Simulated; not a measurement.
Input:

Host crystal: anatase TiO2, with a band gap (PBE, scalar-relativistic without spin-orbit coupling).

End structure of CO on the 1x1 (101) surface of anatase TiO2 (cut with top plane O), one in a 2x1 cell, started at the site 'bridge O-O (span 2.8 Å)':

```xyz
38
Lattice="7.5975 0.0000 0.0000 1.8994 5.2090 0.0000 0.0000 0.0000 28.5000" Properties=species:S:1:pos:R:3 pbc="T T T"
O      1.8994     2.2734     9.5548
O      5.6981     2.2734     9.5548
Ti     1.8994     3.8696    10.4672
Ti     5.6981     3.8696    10.4672
O      3.7988     4.3968    10.2347
O      7.5975     4.3968    10.2347
O      3.7988     0.6610    10.9426
O      7.5975     0.6610    10.9426
Ti     1.8994     1.0646    10.9433
Ti     5.6981     1.0646    10.9433
O      1.8994     2.8956    11.9562
O      5.6981     2.8956    11.9562
O      1.8994     0.6402    13.0347
O      5.6981     0.6402    13.0347
Ti     1.9016     2.3893    13.9495
Ti     5.6956     2.3993    13.9561
O      3.7978     2.8132    14.0018
O      7.5985     2.8180    13.9931
O      1.9018     4.3269    14.5016
O      5.6958     4.3255    14.5041
Ti     3.7962     4.7433    14.5608
Ti     7.6007     4.7419    14.5339
O      1.8971     1.2925    15.4612
O      5.7006     1.2975    15.4604
O      3.7973     4.2540    16.5757
O      7.5988     4.2637    16.5286
Ti     1.8988     0.8765    17.5348
Ti     5.6982     0.8921    17.5290
O      3.7989     1.3049    17.5430
O      7.5977     1.2872    17.5439
O      1.8850     2.7712    18.2526
O      5.7126     2.7629    18.2535
Ti     3.7955     3.2832    18.1048
Ti     7.6003     3.2930    18.0168
O      3.8102     4.9280    18.9633
O      7.5869     4.8936    18.9316
C      3.7878     2.3804    20.4752
O      3.7815     2.0460    21.5564
```

Model: 38-atom slab, 9.4 Å thick at the start under the adsorbate (thin: gaps and levels are the slab's own), 3x4x1 mesh, Fermi-Dirac 0.01 eV, dipole correction, 14 atoms held, the rest relaxed; no symmetry held; no spin, no spin-orbit, no U, no dispersion correction. At the end it is bonded to Ti. In PBE it is, or lies within 0.03 eV of, the lowest of the starts that converged.

A negative adsorption energy means that the adsorbate is more stable on the surface than in its reference.

Task: Predict the change of the step from the bottom to the top vacuum level, against the clean slab from PBE.

Result: -0.67 eV

Task: Give the gap of the slab on its k-mesh at the level PBE.

Result: 2.52 eV

Task: Estimate the highest filled level below the top vacuum level that PBE returns for this input.

Result: 6.81 eV

Task: Give the adsorption energy against CO(g) at the level PBE.

Result: -0.24 eV
